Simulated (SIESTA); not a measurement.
Troubleshooting SIESTA: a failed run on La2Fe2Si2C (C2/m, 7 atoms in the cell). The aim is a self-consistent single point with DFT, GGA PBEsol, numerical atomic orbitals DZP, PseudoDojo PBEsol standard norm-conserving potentials (rewritten from UPF to PSML).

Cell that was meant: a = 5.8180 Å, b = 5.8180 Å, c = 7.1073 Å, α = 124.39°, β = 124.39°, γ = 40.17°.

Part of the input:

```
NumberOfAtoms                7
NumberOfSpecies              4
%block ChemicalSpeciesLabel
  1 58 La
  2 26 Fe
  3 14 Si
  4 6 C
```

Log, with long lists cut:

```
reinit: Reading from file input.fdf

reinit: System Name: La2Fe2Si2C
reinit: System Label: La2Fe2Si2C

Species number:   1 Atomic number:   58 Label: La

Vna: chval, zval:   12.00000  11.00000
You might have an extra low-lying basis orbital
Total charge in occupied basis states different from valence charge

Stopping Program from Node:    0
Stopping Program from Node:    0
```

### Question
Read the log: what does the program object to, and what is the fix?

### Answer
The program objects that the total charge in the occupied basis states differs from the valence charge of the potential. The cause is an atomic number that does not match the species' potential: 58 is cerium, while the potential is lanthanum's. To fix it, correct the number. The program stopped before any SCF iteration.

An input that runs soundly differs in these lines (not the only fix; some lines may just follow from the change or write a value another way):
```diff
-  1 58 La
+  1 57 La
```

With that input, the run converged in 15 iterations: free energy E − TS -9120.6069 eV; Fermi level (on the code's own zero) -6.13 eV; pressure -0.56 GPa; largest force (vector length) 0.278 eV/Å (DFT, GGA PBEsol, numerical atomic orbitals DZP, PseudoDojo PBEsol standard norm-conserving potentials (rewritten from UPF to PSML)).

On the sound input: the starting cell comes from a database of computed structures (which also holds hypothetical and non-ambient phases and stackings), without a prior relaxation at this level. Spin polarisation is off. Values carry the incompleteness of an atom-centred basis.
